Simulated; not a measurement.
**SiSe2 under a change: Se interstitial (started 2.69 Å from the nearest host atom)**

The reference is a 12-atom supercell of SiSe$_{2}$ (space group Ibam, No. 72; a = 6.6149 Å, b = 11.2691 Å, c = 5.9326 Å; made of chains) at its relaxed geometry.

The change: a neutral Se interstitial (started 2.69 Å from the nearest host atom), atoms relaxed at fixed cell.

Computed with an electronic-structure code, PBE, PAW, cutoff 420 eV, without spin-orbit coupling. Γ-centred 3×4×4 mesh, Fermi–Dirac width 0.01 eV.

```tsv
quantity	base	changed	shift
pressure	0.0 GPa	0.3 GPa	+0.3 GPa
final site of the added atom	–	1 Si at 2.33 Å and 1 Se at 2.38 Å (bent)	–
```

Cost of the whole job for the changed cell (relaxation, final SCF and bands): very roughly 50 core-minutes.

The cell is small, so the values are those of an ordered compound at a high defect concentration; dilute-limit values will differ. The defect cell has no symmetry (P1), before or after relaxation; only this one starting site is shown, so another site may be lower in energy. Starting moments died away, wholly or in part, for Se interstitial (started 2.69 Å from the nearest host atom); another magnetic solution may exist. No dispersion term is included, though the crystal is made of layers, chains or molecules, so its spacings can come out too wide. The defect cell is spin-polarised and ends with 0.0 μB.
